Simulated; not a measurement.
## By hand: formation energy of C3N4 (Pn-3m) from the elements

We look at the formation energy of C3N4 (Pn-3m) from the elements. Reaction: 3 C (graphite) + 2 N2 (gas) → C3N4 (Pn-3m). Negative: the products are lower in energy. The value is per atom of the solid.

C3N4 (Pn-3m), 14 atoms in the cell; this is a hypothetical structure built by hand that this text hasn't matched to a measured one. It is a carbodiimide network, C(NCN)2, whose C–N=C links are held straight by the cubic symmetry. Such links normally bend, so a less symmetric cell may lie lower in energy. Conventional cell: a = 6.0402 Å, b = 6.0402 Å, c = 6.0402 Å, α = 90.00°, β = 90.00°, γ = 90.00°.

The program with PAW potentials; structures come from PBE+D3(BJ) relaxations, nuclei static, no net charge. The program runs with its default PAW set. Other levels take these structures, unless marked own geometry.

Total energies of the cells in eV, at zero smearing width. They compare only within one column; the weights balance every element.

```tsv
cell	atoms	weight	PBE+D3(BJ)	r2SCAN+D4 (own geometry)
C3N4 (Pn-3m)	14	+1	-4569.08068	-4578.78772
C (graphite)	4	−3/2	-1004.33912	-1006.97076
N2 (gas)	2	−4	-768.03814	-769.62630
```

PBE+D3(BJ): (-4569.08068) − 3/2 × (-1004.33912) − 4 × (-768.03814) = 9.581 eV; dividing by 14 atoms gives 0.68 eV/atom.

r2SCAN+D4 (own geometry): (-4578.78772) − 3/2 × (-1006.97076) − 4 × (-769.62630) = 10.174 eV; dividing by 14 atoms gives 0.73 eV/atom.

What follows from the PBE+D3(BJ) value: A formula unit of C3N4 has 7 atoms, so it forms with 0.6843 × 7 = 4.790 eV, or 462.2 kJ/mol at 96.485 kJ/mol per eV.
